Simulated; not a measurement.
**SrVO3 under a change: H interstitial (started 1.62 Å from the nearest host atom), symmetric start**

Start from a 10-atom supercell of SrVO$_{3}$ in the cubic perovskite structure (space group Pm-3m, No. 221; a = 3.810 Å) at its relaxed geometry.

It is then changed as follows: a neutral H interstitial (started 1.62 Å from the nearest host atom), symmetric start, atoms relaxed at fixed cell.

All numbers come from PBEsol, scalar-relativistic without spin-orbit coupling, earlier PAW set. Γ-centred 9×9×9 mesh, Fermi–Dirac width 0.05 eV.

The pressure goes from zero to 9.7 GPa and the final site of the added atom amounts to 1 O at 0.98 Å and 2 V at 2.19 Å and 2 Sr at 2.31 Å.

Cost of the whole job for the changed cell (relaxation, final SCF and bands): roughly 60 core-minutes.

Other magnetic orders, which the real material may have, were not ruled out. In so small a cell the defect repeats every few ångströms: this is an ordered compound, not a dilute defect. The H started on a mirror plane (space group Cm) and the cell relaxed to the higher symmetry Fmm2, so it may sit on a saddle. Seeded moments were not kept for H interstitial (started 1.62 Å from the nearest host atom) and the base. No Hubbard U is applied, and correlation can decide whether such a compound is a metal. Spin-polarised in the final run: H interstitial (started 1.62 Å from the nearest host atom); the other runs are not. An odd electron count without spin: SrVO3. The defect cell is spin-polarised and ends with 0.0 μB.
